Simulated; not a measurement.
Starting structure for the (100) surface of silicon, 2 pairs of surface atoms bonded, SH on every dangling bond (bottom of the slab: built like the top, H on every dangling bond, free).

```
CELL_PARAMETERS angstrom
      7.73575     0.00000     0.00000
      0.00000     7.73575     0.00000
      0.00000     0.00000    32.50000
ATOMIC_POSITIONS crystal
  Si 0.00000 0.10077 0.29203
  Si 0.00000 0.39923 0.29203
  Si 0.50000 0.10077 0.29203
  Si 0.50000 0.39923 0.29203
  Si 0.25000 0.50000 0.33411
  Si 0.25000 0.00000 0.33411
  Si 0.75000 0.50000 0.33411
  Si 0.75000 0.00000 0.33411
  Si 0.25000 0.25000 0.37619
  Si 0.25000 0.75000 0.37619
  Si 0.75000 0.25000 0.37619
  Si 0.75000 0.75000 0.37619
  Si 0.50000 0.75000 0.41827
  Si 0.50000 0.25000 0.41827
  Si 0.00000 0.75000 0.41827
  Si 0.00000 0.25000 0.41827
  Si 0.50000 0.50000 0.46034
  Si 0.50000 0.00000 0.46034
  Si 0.00000 0.50000 0.46034
  Si 0.00000 0.00000 0.46034
  Si 0.75000 0.00000 0.50242
  Si 0.75000 0.50000 0.50242
  Si 0.25000 0.00000 0.50242
  Si 0.25000 0.50000 0.50242
  Si 0.75000 0.75000 0.54450
  Si 0.75000 0.25000 0.54450
  Si 0.25000 0.75000 0.54450
  Si 0.25000 0.25000 0.54450
  Si 0.00000 0.25000 0.58657
  Si 0.00000 0.75000 0.58657
  Si 0.50000 0.25000 0.58657
  Si 0.50000 0.75000 0.58657
  Si 0.00000 0.00000 0.62865
  Si 0.00000 0.50000 0.62865
  Si 0.50000 0.00000 0.62865
  Si 0.50000 0.50000 0.62865
  Si 0.25000 0.39923 0.67073
  Si 0.25000 0.10077 0.67073
  Si 0.75000 0.39923 0.67073
  Si 0.75000 0.10077 0.67073
  H  0.00000 0.04793 0.24827
  H  0.00000 0.45207 0.24827
  H  0.50000 0.04793 0.24827
  H  0.50000 0.45207 0.24827
  S  0.25000 0.47635 0.73460
  H  0.37474 0.59540 0.73286
  S  0.25000 0.02365 0.73460
  H  0.25393 0.18047 0.75173
  S  0.75000 0.47635 0.73460
  H  0.87474 0.59540 0.73286
  S  0.75000 0.02365 0.73460
  H  0.75393 0.18047 0.75173
```

Computed with PBE (plane waves to 420 eV, PAW).

Slab: 52 atoms, 16.4 Å thick at the start with caps and adatoms; k 4x4x1, smearing 0.025 eV, dipole-corrected; 8 atoms held, the rest relaxed; no symmetry held; no spin, no spin-orbit, no U. Held atoms (counted from 1): 17, 18, 19, 20, 21, 22, 23, 24.

### Question
Which atoms move most when this structure relaxes, how far, and what energy is gained?

### Answer
the energy falls by 2.18 eV. It is one candidate, not shown to be the stable structure of the face. Moves over a fifth of the largest (Å, atoms counted from 1):

```tsv
atom	Δx	Δy	Δz
H48	0.99	-1.00	-0.33
H52	0.99	-1.00	-0.33
H46	-0.78	0.38	-0.23
H50	-0.78	0.38	-0.23
S47	-0.16	-0.30	-0.23
S51	-0.16	-0.30	-0.23
```

Path of the relaxation:

```json
[
 {"step": "1", "E − E_final (eV)": "2.183", "largest force component (eV/Å)": "1.636"},
 {"step": "4", "E − E_final (eV)": "0.095", "largest force component (eV/Å)": "0.154"},
 {"step": "7", "E − E_final (eV)": "0.070", "largest force component (eV/Å)": "0.261"},
 {"step": "10", "E − E_final (eV)": "0.042", "largest force component (eV/Å)": "0.090"},
 {"step": "14", "E − E_final (eV)": "0.032", "largest force component (eV/Å)": "0.045"},
 {"step": "18", "E − E_final (eV)": "0.026", "largest force component (eV/Å)": "0.329"},
 {"step": "21", "E − E_final (eV)": "0.002", "largest force component (eV/Å)": "0.124"},
 {"step": "24", "E − E_final (eV)": "0.000", "largest force component (eV/Å)": "0.013"}
]
```
